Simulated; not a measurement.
Band offsets of InP less GaAs at a (001) junction, both in the zinc blende type on the lattice of GaAs, plain interfaces, from a 6/6 superlattice relaxed at PBE. Every level ran on that geometry; hybrids on coarser meshes.

Values marked by level come from PBE (plane waves to 420 eV, PAW); r2SCAN (plane waves to 500 eV, PAW); HSE06 (plane waves to 420 eV, PAW); HSE06 with spin-orbit coupling (plane waves to 420 eV, PAW). Geometries and values that name no level are of the first. Values not marked SOC have no spin–orbit coupling; PBE gaps are too small against experiment. Its k-point mesh 8×8×1, Fermi–Dirac width 0.01 eV. HSE06 ran on meshes of its own (5×5×4, 5×5×3, 4×4×1, 4×4×3); its edges and gaps are taken over the mesh and over extra points off it, mostly where PBE has its edges.

```tsv
level	valence offset (eV)	conduction offset (eV)	alignment
PBE	-0.12	+0.21	type I
r2SCAN	-0.14	+0.16	type I
HSE06 edges, PBE line-up	(withheld)	(withheld)	(withheld)
HSE06	(withheld)	(withheld)	–
HSE06+SOC	(withheld)	(withheld)	(withheld)
```

### Question
Some entries are withheld; supply them.

### Answer

- HSE06 edges, PBE line-up, valence offset (eV): -0.14
- HSE06 edges, PBE line-up, conduction offset (eV): +0.11
- HSE06 edges, PBE line-up, alignment: type I
- HSE06, valence offset (eV): -0.18
- HSE06, conduction offset (eV): +0.08
- HSE06+SOC, valence offset (eV): -0.26
- HSE06+SOC, conduction offset (eV): +0.08
- HSE06+SOC, alignment: type I

Against the last row, PBE's valence offset differs by +0.14 eV and its conduction offset by +0.13 eV (PBE less that row).
